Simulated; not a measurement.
The reference is PtGe (space group Pnma, No. 62; a = 5.7355 Å, b = 3.7105 Å, c = 6.0802 Å).

Computed with PBEsol, no spin-orbit coupling, earlier PAW set.

For the base:

```
Quantity            Value
---------------  --------
Volume per atom  16.17 Å³
Band gap             zero
```

One thing is altered: every Pt is replaced by W; the structure is relaxed again.

Problem. Predict the new volume per atom.

Solution. The volume per atom shrinks by 0.29 Å³ (16.17 Å³ → 15.88 Å³).

Problem. How does this affect the band gap?

Solution. The band gap is still zero.

Whether these cells are dynamically stable was not tested. As relaxed here, WGe is a hypothetical phase, not in the database extracts checked. The final runs are not spin-polarised. WGe changed shape or symmetry markedly on relaxing and may have left the parent's structure type.
